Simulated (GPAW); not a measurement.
# A short convergence ladder for CrNi₃ (P4mm, 4 atoms in the cell)

```
CELL_PARAMETERS angstrom
      3.55519     0.00000     0.00000
      0.00000     3.55519     0.00000
      0.00000     0.00000     3.55519
ATOMIC_POSITIONS crystal
  Cr 0.00000 0.00000 0.01406
  Ni 0.00000 0.50000 0.50000
  Ni 0.50000 0.00000 0.50000
  Ni 0.50000 0.50000 0.00000
```
Moments meant for the start (each program seeds them in its own way; μB, in the order of the atoms Cr Ni Ni Ni): 3.0 0.0 0.0 0.0.

Base method: PBEsol, GPAW PAW datasets PBEsol (made by gpaw-setup) (plane waves; GPAW).

Base settings: spinpol = true; mode = pw; ecut = 850 eV; xc = PBEsol; kpts = 3 3 3; mesh shift (steps) = 0 0 0; occupations.name = methfessel-paxton; occupations.width = 0.1 eV; occupations.order = 0; nbands = -8.

The count of work is k-points × plane waves × bands × iterations; it is no time. Core times come from one kind of shared machine, to one figure; runs under 30 s give none.

**The plane-wave cutoff**

The second cell is the first with its lattice scaled by 0.98.

The mesh stays at the base's, so the ladder's end is converged at best in this setting alone.

Only quantities that move along the ladder and can be compared are tabulated.

| ecut | free energy less the last step's (meV/atom) | energy of the compressed cell less the first (meV/atom) | pressure (GPa) | largest difference of a force vector from the last step's (eV/Å) | count of work / last | core time / last (rough) |
|---|---|---|---|---|---|---|
| 300 eV | 158.16 | -4.23 | -11.48 | 0.004 | 0.056 | – |
| 380 eV | 62.39 | -7.63 | -10.85 | 0.010 | 0.087 | 0.1 |
| 470 eV | 15.78 | -4.79 | -8.30 | 0.001 | 0.22 | 0.3 |
| 850 eV | 0.48 | -4.77 | -7.56 | 0.001 | 0.32 | 0.3 |
| 1700 eV | 0.00 | -4.78 | -7.46 | 0.000 | 1.0 | 1 |

Coarsest ecut that holds the forces within 0.005 eV/Å of the last step, with all finer ones: 470 eV, at 0.22 of the last step's count of work and about 0.3 of the last step's time; the step before is off by 0.010 eV/Å.

Coarsest ecut that holds the energy of the compressed cell less the first within 0.2 meV/atom of the last step, with all finer ones: 470 eV, at 0.22 of the last step's count of work and about 0.3 of the last step's time; the step before is off by 2.9 meV/atom.

Coarsest ecut that holds the pressure within 0.5 GPa of the last step, with all finer ones: 850 eV, at 0.32 of the last step's count of work and about 0.3 of the last step's time; the step before is off by 0.84 GPa.

The energy difference between the two cells stays within 1 meV/atom of the last step's from 470 eV on, the total only from 850 eV on: much of the error is common to both cells and cancels.

At the lowest cutoff the pressure lies 4.0 GPa under the last step's, the usual sign of Pulay stress in an incomplete plane-wave basis.

On the base run: the starting cell comes from a database of computed structures (which also holds hypothetical and non-ambient phases and stackings), without a prior relaxation at this level. Its lattice was rescaled by up to half a per cent. One atom was moved a little off its site on purpose. Only one magnetic start was run, with a moment on Cr alone; Ni can carry moments too, parallel or antiparallel to that of Cr, so a lower magnetic state isn't ruled out. In the base run, with a pressure of about -8 GPa the cell is away from its equilibrium volume at this level. Without a gap this mesh is coarse (it stands for a supercell whose shortest vector is 11 Å).
